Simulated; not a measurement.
**A short convergence ladder for MnTlF3 (Cm, 5 atoms in the cell)**

```xyz
5
Lattice="2.9803 -2.9801 0.0000 2.9803 2.9801 0.0000 -0.0018 0.0000 4.2125" Properties=species:S:1:pos:R:3 pbc="T T T"
Mn     2.9661     0.0000     2.1061
Tl     5.9321     0.0000     4.1733
F      4.4565    -1.4917     2.0491
F      4.4565     1.4917     2.0491
F      2.9831     0.0000     4.1606
```
Moments meant for the start (each program seeds them in its own way; μB, in the order of the atoms Mn Tl F F F): 4.0 0.0 0.0 0.0 0.0.

Base method: LDA (PW92), default PAW files made with PBE (plane waves).

Base settings: basis.ecutwfc = 420 eV; kpoints.mp_grid.grid = 5 5 5; hamiltonian.xc = lda; hamiltonian.pseudopotentials = {kind: paw} (the program's default PAW files); magnetization.spin_polarized = true; scf.occupations.method = fermi_dirac; scf.occupations.width = 0.02 eV.

**The width of Fermi-Dirac smearing**

The mesh stays at the base's, so the ladder's end is converged at best in this setting alone.

In the base run (0.02 eV) the crystal has a gap of about 1.2 eV on this mesh, so narrow widths don't call for a finer mesh here as they would in a metal.

Pressure and forces are left out of the table.

The magnetic state is not the same in all runs: at 1 eV the moment is gone, and at 0.5 eV it is reduced. The energies of these rows hold that change too.

```tsv
scf.occupations.width	free energy less the last step's (meV/atom)	energy extrapolated to zero width less the last step's (meV/atom)	net moment (μB/atom)
1 eV	-586.85	222.39	0.000
0.5 eV	-61.62	44.78	0.879
0.2 eV	-1.46	2.19	0.993
0.1 eV	0.00	0.00	1.000
```

Widest scf.occupations.width that holds the net moment within 0.02 μB/atom of the last step, with all finer ones: 0.2 eV; the step before is off by 0.12 μB/atom.

Widest scf.occupations.width that holds the free energy within 5 meV/atom of the last step, with all finer ones: 0.2 eV; the step before is off by 62 meV/atom.

Widest scf.occupations.width that holds the energy extrapolated to zero width within 2 meV/atom: not settled: the last two steps still differ by 2.2 meV/atom, over half the tolerance, so the ladder does not show it.

On the base run: the starting cell comes from a database of computed structures (which also holds hypothetical and non-ambient phases and stackings), without a prior relaxation at this level. Its lattice was rescaled by up to half a per cent. One atom was moved a little off its site on purpose. With one magnetic atom in the cell only a parallel order is possible. In the base run, with a pressure of about -4 GPa the cell is away from its equilibrium volume at this level. The program's pressure includes its estimate of the finite-basis (Pulay) stress.

Keys are those of the program.
